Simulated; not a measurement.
## GaP under a change: 6 layers

The reference is GaP in the zinc blende structure (space group F-43m, No. 216; a = 5.5064 Å). Axes: x, y, z lie along the cube axes.

Now apply this change: a free-standing slab of 6 layers (12 atoms, 2 a layer) is cut normal to [110], with 15 Å of vacuum and the in-plane cell held at bulk.

Method: PBE (plane waves to 420 eV, PAW, without spin-orbit coupling), earlier PAW set. k-mesh 9×6×1 (Γ-centred); smearing 0.05 eV (Fermi–Dirac), for the changed cell.

The shortest interatomic distance falls by 4.0 pm (238.4 pm → 234.4 pm) and the band gap falls by 0.39 eV, from 1.58 eV to 1.19 eV. The gap character is indirect, Γ → k = (0.444, 0, 0) in the run's primitive reciprocal basis and the smallest direct gap increases by 0.17 eV, from 1.58 eV to 1.75 eV. The valence-band top at Γ (three highest levels, from the VBM) changes from 0.00, 0.00, 0.00 eV to 0.00, -0.23, -0.30 eV and the excess energy per area of both faces (slab less bulk energy over the cell's area: twice a surface energy) is 1.50 J/m². The thickness between the outermost nuclei is 10.15 Å and the change of the spacing d12 from its bulk value of 1.947 Å is -7.3 %. The change of the spacing d23 from its bulk value of 1.947 Å comes out as +1.8 %.

Slab and bulk use different k-meshes, which limits the precision of the excess energy. Whether these cells are dynamically stable was not tested. The real GaP has an indirect gap at ambient pressure; PBE orders its close-lying valleys differently. Labels are those of the standard path for the cell's own space group.

The program is a code for electronic structure.
